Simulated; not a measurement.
# Hypothetical P4_2/mnm MgO: carrier doping

Base system: MgO (space group P4_2/mnm, No. 136; a = 5.5651 Å, c = 3.2925 Å; a hypothetical phase, not in the database extracts checked).

Carriers are added at fixed cell with a uniform background, and the atoms are relaxed at each doping; all runs are without spin polarisation, so magnetism of the holes was not tested; the Fermi–Dirac width is that of 300 K.

The values are results of Kohn–Sham DFT with the PBE functional, run with PAW and 420 eV plane waves, no spin-orbit coupling, not measurements.

Candidates:
(a) holes 5.0×10^21 cm⁻³
(b) holes 2.0×10^21 cm⁻³
(c) holes 3.0×10^21 cm⁻³
(d) holes 1.0×10^22 cm⁻³
(e) electrons 5.0×10^21 cm⁻³

Base values:

```
Quantity                       Result
----------------------------  -------
Gap between the host's bands  3.38 eV
```

**Question.** Order them by gap between the host's bands, highest first.

**Answer.** (d) holes 1.0×10^22 cm⁻³ (3.95 eV), (a) holes 5.0×10^21 cm⁻³ (3.67 eV), (c) holes 3.0×10^21 cm⁻³ (3.56 eV), (b) holes 2.0×10^21 cm⁻³ (3.50 eV), (e) electrons 5.0×10^21 cm⁻³ (3.16 eV)

Carriers are added with a uniform compensating background; total energy and stress of such cells depend on the potential's zero and are not compared; many-body gap narrowing is missing at this level. Stability against distortions was not tested.
